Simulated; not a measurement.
Subject: the formation energy of AlIr (CsCl type, Pm-3m) from the elements. Reaction: Ir (fcc) + Al (fcc) → AlIr (CsCl type). A negative value means that the right-hand side lies lower. The value is per atom of the solid.

AlIr (CsCl type, Pm-3m), 2 atoms in the cell; this is a structure built by hand that this text hasn't matched to a measured one; spin state with PBE: run without spin, k-point mesh 16×16×16 on the run's own vectors.
```
AlIr
1.0
    3.01613     0.00000     0.00000
    0.00000     3.01613     0.00000
    0.00000     0.00000     3.01613
Ir Al
1 1
Direct
  0.00000   0.00000   0.00000
  0.50000   0.50000   0.50000
```

Ir (fcc, Fm-3m), 1 atom in the cell; spin state with PBE: run without spin, k-point mesh 26×26×26 on the run's own vectors. Conventional cell: a = b = c = 3.872 Å, α = β = γ = 90.00°.

Al (fcc, Fm-3m), 1 atom in the cell, k-point mesh 26×26×26 on the run's own vectors. Conventional cell: a = 4.042 Å, b = 4.042 Å, c = 4.042 Å, α = 90.00°, β = 90.00°, γ = 90.00°.

All numbers come from an electronic-structure code, plane waves with PAW, the program's default PAW set, cutoff 420 eV. The structures are at rest with PBE. Neutral cells; Fermi-Dirac smearing of at most 0.10 eV in the solids, energies taken to zero width. A dispersion term (D3(BJ), or D4 for r2SCAN) was computed beside these levels and is taken off wherever the name lacks it. Static lattices, no vibrational contributions. The runs are scalar-relativistic, without spin-orbit coupling.

**Question.** What is the computed value (PBE)?

**Answer.** -0.93 eV/atom, for Ir (fcc) + Al (fcc) → AlIr (CsCl type).
